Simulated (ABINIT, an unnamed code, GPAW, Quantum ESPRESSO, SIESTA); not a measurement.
## One structure in several programs: InHO₂ (Pmn2_1, 8 atoms in the cell)

Self-consistent single point.

```xyz
8
Lattice="3.2985 0.0000 0.0000 0.0000 4.5905 0.0000 0.0000 0.0000 5.3021" Properties=species:S:1:pos:R:3 pbc="T T T"
In     0.0000     3.3416     0.0019
In     1.6493     1.2489     2.6529
H      0.0000     3.6775     2.5403
H      1.6493     0.9131     5.1914
O      0.0000     2.4000     3.3855
O      1.6493     2.1905     0.7344
O      0.0000     4.5060     1.9301
O      1.6493     0.0846     4.5812
```

Shared settings, as the unnamed code writes them: kpoints.mp_grid.grid = 7 5 4; scf.occupations.method = fermi_dirac; scf.occupations.width = 0.01 eV. Potentials and cutoffs stand in the table.

```json
[
 {"code": "unnamed code", "model": "PBEsol, PAW files made with PBE", "pressure (GPa)": "-0.36", "largest force (eV/Å)": "0.451", "gap on the mesh (eV)": "1.903", "cutoff": "420 eV"},
 {"code": "ABINIT", "model": "PBEsol, norm-conserving pseudopotentials (PseudoDojo nc-sr-04 PBEsol standard)", "pressure (GPa)": "0.11", "largest force (eV/Å)": "0.369", "gap on the mesh (eV)": "1.921", "cutoff": "84 Ry"},
 {"code": "Quantum ESPRESSO", "model": "PBEsol, SSSP 1.1.2 efficiency (PBE) pseudopotentials", "pressure (GPa)": "0.35", "largest force (eV/Å)": "0.512", "gap on the mesh (eV)": "1.895", "cutoff": "55 Ry"},
 {"code": "SIESTA", "model": "GGA PBEsol, numerical atomic orbitals DZP, PseudoDojo PBEsol standard norm-conserving potentials (rewritten from UPF to PSML)", "pressure (GPa)": "1.69", "largest force (eV/Å)": "0.817", "gap on the mesh (eV)": "1.864", "cutoff": "grid 300 Ry"},
 {"code": "GPAW", "model": "PBEsol, GPAW PAW datasets PBEsol (made by gpaw-setup)", "pressure (GPa)": "–", "largest force (eV/Å)": "0.532", "gap on the mesh (eV)": "1.906", "cutoff": "950 eV"}
]
```

Size of the force on each atom (eV/Å): Sizes of forces hide their directions.

| code | In1 | In2 | H3 | H4 | O5 | O6 | O7 | O8 |
|---|---|---|---|---|---|---|---|---|
| unnamed code | 0.030 | 0.030 | 0.449 | 0.449 | 0.061 | 0.061 | 0.451 | 0.451 |
| ABINIT | 0.047 | 0.047 | 0.369 | 0.369 | 0.105 | 0.105 | 0.326 | 0.326 |
| Quantum ESPRESSO | 0.054 | 0.054 | 0.512 | 0.512 | 0.090 | 0.090 | 0.485 | 0.485 |
| SIESTA | 0.108 | 0.108 | 0.817 | 0.817 | 0.212 | 0.212 | 0.762 | 0.762 |
| GPAW | 0.013 | 0.013 | 0.521 | 0.521 | 0.051 | 0.051 | 0.532 | 0.532 |

A dash marks a value that a program does not give, or that is left out as unsure.

Gaps are read on the mesh.

The spread over the programs that give each value: pressure within 2.05 GPa; largest force within 0.448 eV/Å; gap on the mesh within 0.057 eV.

SIESTA uses small atom-centred bases, whose incompleteness enters pressures, forces and empty levels differently from a plane-wave cutoff. The unnamed code's pressure is given at a fixed set of plane waves, as the other plane-wave codes print theirs; with its correction for the finite basis it is 0.09 GPa (the shift of 0.45 GPa shows how far the cutoff is from converged). The pressure of GPAW is left out: its cutoff lies under the one at which its stress was checked. In the pressure, SIESTA (by 1.57) lies more than 1 GPa from the median of the plane-wave programs. In the force vectors, ABINIT (by 0.142) and SIESTA (by 0.336) lie more than 0.08 eV/Å from the median of the plane-wave programs.

The starting cell comes from a database of computed structures (which also holds hypothetical and non-ambient phases and stackings), without a prior relaxation at this level.

Left out of this page: CP2K (unsound by tests on forces, stress, charge or solver warnings).

Keys are those of the unnamed code.
